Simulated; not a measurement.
Cells marked so need not be the phases stable at ambient conditions, and some may be hypothetical.

The gap is the functional's own, uncorrected, and κ follows it; spin-orbit coupling is left out. Mid-gap values are interpolated between the computed energies.

A. InP (F-43m, zinc blende, 2 atoms a cell, 25.7 Å³ an atom), along the normal of (111)
B. BaTiO3 (R3m, not sure to be the ambient phase, 5 atoms a cell, 13.1 Å³ an atom, -2 GPa at this level), along the normal of (001) in hexagonal axes (the pseudocubic [111] direction)
C. SnS2 (P-3m1, CdI2 type, 3 atoms a cell, 22.6 Å³ an atom), along the normal of (100)

Q: Put the candidates in order of mid-gap decay constant of the slowest evanescent state, lowest first, for r2SCAN.

A: A (0.07 1/Å), C (0.19 1/Å), B (0.38 1/Å)
